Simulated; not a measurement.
Cubic perovskite BaLiF3, treated with PBEsol+SOC (plane waves, PAW).

The run printed, among other lines:

```
Crystal: 5 atoms, lattice volume = 62.033 Å³
Basis set: ecut = 520 eV, 1743 PW (Γ), exchange–correlation on 60×60×60 points (8 copies of the dense FFT grid, shifted against one another)
Bands: 44, of which v1, the nominal top of the filled ones, is band 34 counted from 1 (33 counted from 0)
Symmetry: 48 space group operations + 48 with time reversal
k-points: 35 of 512
Initial density: superposition of atomic densities (chi_scale 0.1, normalization cell, long waves kept (reshape's long-wave potential 0.00 eV rms))
Functional: x = pbesol(κ = 0.804, μ = 0.12345679012345678), c = pbesol(β = 0.046)
spin=Noncollinear: Resta preconditioning applied to the charge; magnetization (m_x, m_y, m_z) channels mix plain (no charge-response kernel on spin).
SCF 1 converged in 10 iterations: F = -8480.857226 eV  dr2 = 1.83e-11
SCF converged after 10 iterations
Free energy (F): -8480.857226 eV
Internal energy: -8480.857226 eV  (E = F + TS)
E sigma→0 (E₀):  -8480.857226 eV
Fermi energy:    8.385053 eV
--- Forces (eV/Å), atoms counted from 1 ---
  atom   1  Ba     0.00000000    -0.00000000    -0.00000000
  atom   2  Li    -0.00000000    -0.00000000     0.00000000
  atom   3  F      0.00000000    -0.00000000    -0.00000000
  atom   4  F      0.00000000    -0.00000000     0.00000000
  atom   5  F      0.00000000    -0.00000000     0.00000000
--- Stress (GPa, compression-positive) ---
       -0.004033       0.000000       0.000000
        0.000000      -0.004033       0.000000
        0.000000       0.000000      -0.004033
  P = ⅓ Tr σ = -0.0040 GPa (-0.040 kbar)
```

**Question.** Write an input file that produces this run.

**Answer.** Several could match; the one computed here: 
Input:
```yaml
crystal:
  lattice:
    - [3.958597581, 0.0, 0.0]
    - [0.0, 3.958597581, 0.0]
    - [0.0, 0.0, 3.958597581]
  atoms:
    - { symbol: Ba, position: [0.0, 0.0, 0.0] }
    - { symbol: Li, position: [0.5, 0.5, 0.5] }
    - { symbol: F, position: [0.5, 0.0, 0.5] }
    - { symbol: F, position: [0.0, 0.5, 0.5] }
    - { symbol: F, position: [0.5, 0.5, 0.0] }
basis:
  ecutwfc: 520
  ecutrho_ratio: 4
  xc_grid: 2
kpoints:
  mp_grid: { grid: [8, 8, 8] }
hamiltonian:
  xc: pbesol
  dispersion: none
  pseudopotentials: { kind: paw }
scf:
  occupations: { method: fermi_dirac, width: 0.01 }
  convergence: { dr2_threshold: 0.0000000005 }
output:
  forces: true
  stress: true
  eigenvalues: true
magnetization:
  noncollinear: true
  spin_orbit: true
```

The PAW data were made under PBE.

Note: this is a single point at a fixed cubic cell. The forces vanish by symmetry, so they don't show whether a distorted cell would lie lower.

The result took very roughly 26 core-seconds.
